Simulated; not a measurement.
Base system: CdI₂ in the CdI2 type structure (space group P-3m1, No. 164; a = 4.242 Å, c = 6.822 Å; layered, stacked along the Cartesian z axis).

Level of theory: PBE-D3(BJ), PAW, 420 eV (spin-orbit coupling left out). The band edges are given at points of a Γ-centred 9×9×5 k-mesh, so the true extrema may lie between these points and the gap may be slightly smaller.

Base values:

* **Gap character**: indirect, k = (0, 0.111, -0.200) in the run's primitive reciprocal basis → k = (0, 0.444, 0.400) in the run's primitive reciprocal basis
* **Band gap**: 2.30 eV

Perturbation: every lattice vector is shortened by 1.50 %; the atoms relax in the strained cell.

Q: Estimate the effect on the gap character.

A: The gap character is still indirect, k = (0, 0.111, -0.200) in the run's primitive reciprocal basis → k = (0, 0.444, 0.400) in the run's primitive reciprocal basis.

Q: Predict the new largest internal atomic displacement.

A: The largest internal atomic displacement comes out as 0.041 Å.

Q: Estimate the effect on the band gap.

A: The band gap drops by 0.08 eV to 2.22 eV.

With I present, leaving out spin-orbit coupling can change the band edges. Whether these cells are dynamically stable was not tested.
